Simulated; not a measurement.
## Cr under a change: Cr → Y

The reference is Cr in the bcc (W type) structure (space group Im-3m, No. 229; a = 2.831 Å; non-magnetic).

Perturbation: every Cr is replaced by Y, then cell and atoms are relaxed.

Computed with Kohn–Sham DFT with the r2SCAN functional, run with PAW and 500 eV plane waves, no spin-orbit coupling, earlier PAW set. k-mesh 16×16×16 (Γ-centred); smearing 0.05 eV (Fermi–Dirac), for the changed cell.

```json
[
 {"quantity": "volume per atom", "base": "11.34 Å³", "changed": "33.62 Å³", "shift": "+22.273 Å³"},
 {"quantity": "lattice parameter a", "base": "5.350 bohr", "changed": "7.684 bohr", "shift": "+2.334 bohr"},
 {"quantity": "shortest interatomic distance", "base": "4.633 bohr", "changed": "6.655 bohr", "shift": "+2.022 bohr"},
 {"quantity": "band gap", "base": "zero", "changed": "zero", "shift": "–"}
]
```

Stability against distortions was not tested. Y stays bcc here, which is its high-temperature phase; at room temperature real Y is hcp. Starting moments died away, wholly or in part, for the base; another magnetic solution may exist. All final runs are without spin polarisation. Y has a high density of states at the Fermi level and may be magnetic at this level. Real Cr is antiferromagnetic at low temperature and ambient pressure, an order that this cell doesn't hold.
